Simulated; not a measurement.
## PbI2: response to strain

Start from PbI2 in the CdI2 type structure (space group P-3m1, No. 164).

```
CELL_PARAMETERS angstrom
      4.55901     0.00000     0.00000
     -2.27951     3.94822     0.00000
      0.00000     0.00000     6.97266
ATOMIC_POSITIONS crystal
  Pb 0.00000 0.00000 0.00000
  I  0.33333 0.66667 0.27094
  I  0.66667 0.33333 0.72906
```

Strains are applied to the cell and any free atomic positions relax.

Computed with PBE-D3(BJ), no spin-orbit coupling.

```tsv
isotropic strain (%)	band gap (eV)
-2.47	2.04
0	2.18
0.82	?
1.84	2.27
```

Fit E_g = E₀ + Dε (ε in %) to the rows shown and predict the withheld row.

Least squares on the printed values gives E₀ = 2.17 eV, D = 53.5 meV per % of strain (largest residual 0.01 eV); this predicts 2.22 eV, and the run gives 2.23 eV, in agreement.

Spin-orbit coupling, missing from the scalar runs, can matter with I and Pb. Whether these cells are dynamically stable was not tested.
